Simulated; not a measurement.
Structures of equal composition on the (110) surface of germanium: C on one of 2 surface atoms, H on every dangling bond; C on one of 2 atoms under the surface, H on every dangling bond. The slabs share one bottom face, and each structure is named by its start. These are constructed structures in small cells; real faces may alloy, dewet or reconstruct in larger ones, and not all known structures of the face are among them. Slabs of about 15 Å, Fermi-Dirac smearing of 0.025 eV. Bottom of the slabs: built like the top, H on every dangling bond, free. Relaxed from the named starts with such symmetry as they have, on meshes of like density; energies extrapolated to zero smearing; spin only where a row says so; no spin-orbit coupling, no U. Brackets mark spin-polarised runs, whose order is one that fits the cell. Where a second, spin-polarised start was run, the lower counts.

Computed with PBE (plane waves to 420 eV, PAW).

**Question.** Order them by energy per 1x1 cell (lowest first) at the level PBE.

**Answer.** C on one of 2 surface atoms, H on every dangling bond (0.000 eV, a gap of only 0.04 eV on the mesh), C on one of 2 atoms under the surface, H on every dangling bond (1.047 eV (like top atoms buckled by 0.4 Å))
